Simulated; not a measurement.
# Nb vacancy + Zr on the Nb site in bcc Nb

These are PBE, PAW (plane waves to 420 eV) values and carry that method's errors. Set-up: 54-site cell; 4×4×4 shifted k-points; start: the Nb site; Nb 2.87 Å away; not converged in cell size; the relaxation kept the symmetry of the starting site; relaxed from one start, so a lower configuration may exist.

Neighbours after relaxation, in Å: of the emptied site: Zr 2.34, Nb 2.62; of the Zr atom: Nb 2.88, Nb 2.88, Nb 2.88.

Formation energies E_f are those of the neutral cell. Chemical conditions: host crystal and elements as references (Δμ(Nb) = 0.00 eV, Δμ(Zr) = 0.00 eV; Zr taken from its element, since no compound that bounds it was computed at this level; only phases computed here count, gases as isolated molecules at 0 K). Reference phases: Nb: bcc Nb, Zr: hcp Zr.

```
charge         moment (μB)  point group  largest move off a lattice site (Å)  E_f, host crystal and elements as references (eV)
------  ------------------  -----------  -----------------------------------  -------------------------------------------------
0       not spin-polarised          C3v                                 0.53                                               2.70
```

Point groups are those of the whole cell at tolerances of 0.03 and 0.1 Å ("near" where only the looser one holds); none is given for unsettled states.

All states together cost about 70 core-minutes (a rough figure).
